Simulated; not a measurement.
```xyz
20
Lattice="3.2170 0.0000 0.0000 -1.6085 2.7860 0.0000 0.0000 0.0000 26.2442" Properties=species:S:1:pos:R:3 pbc="T T T"
Ga     0.0000     0.0000    -0.0021
N      0.0000     0.0000     1.9688
Ga     0.0000     3.7146     2.6192
N      0.0000     3.7146     4.5918
Ga     0.0000     1.8573     5.2449
N      0.0000     1.8573     7.2174
Ga     0.0000     0.0000     7.8705
N      0.0000     0.0000     9.8430
Ga     0.0000     3.7146    10.4961
N      0.0000     3.7146    12.4687
Ga     0.0000     1.8573    13.1216
N      0.0000     1.8573    15.0938
Ga     0.0000     0.0000    15.7485
N      0.0000     0.0000    17.7190
Ga     0.0000     1.8573    18.3712
N      0.0000     1.8573    20.3421
Ga     0.0000     0.0000    20.9924
N      0.0000     0.0000    22.9646
Ga     0.0000     3.7146    23.6194
N      0.0000     3.7146    25.5898
```

Method: PBE (plane waves to 420 eV, PAW). Spin–orbit coupling is left out; PBE gaps are too small against experiment. Its k-point mesh 9×9×2, Fermi–Dirac width 0.01 eV.

Problem. Which polytype is this, and how does it compare with the cubic form?

Solution. GaN 10H (hccccchhch), stacking ACBACBABAC, hexagonality 40 %, space group P3m1 (a stacking that need not occur in nature); -2.2 meV/atom against 3C, layer spacing over a = 0.8158 (ideal 0.8165).
